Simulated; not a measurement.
MgO (model structure, started from the CsCl type, Pm-3m, No. 221, 2 atoms in the cell; like a known high-pressure phase), treated with HSE06 (plane waves, PAW).

Numerical settings: plane-wave cutoff 520 eV, 10×10×10 k mesh, scalar-relativistic PAW data made under PBE.

Cell (relaxed at this level):

```
MgO
1.0
    2.61931     0.00000     0.00000
    0.00000     2.61931     0.00000
    0.00000     0.00000     2.61931
Mg O
1 1
Direct
  0.00000   0.00000   0.00000
  0.50000   0.50000   0.50000
```

### Question
Give the computed elastic constants C11, C12 and C44. Is this cell mechanically stable?

### Answer

- C11: 624.4 GPa
- C12: -72.9 GPa
- C44: -61.6 GPa

The cell is mechanically unstable: C44 is negative, so a shear lowers the energy. Averaged polycrystal values such as a Young modulus or Poisson ratio have no physical meaning here.

Computed values are for the static lattice.

A model structure was made by putting elements into a prototype or built by hand; it is no filed structure, need not be a known phase, and can be a saddle point held by its symmetry.
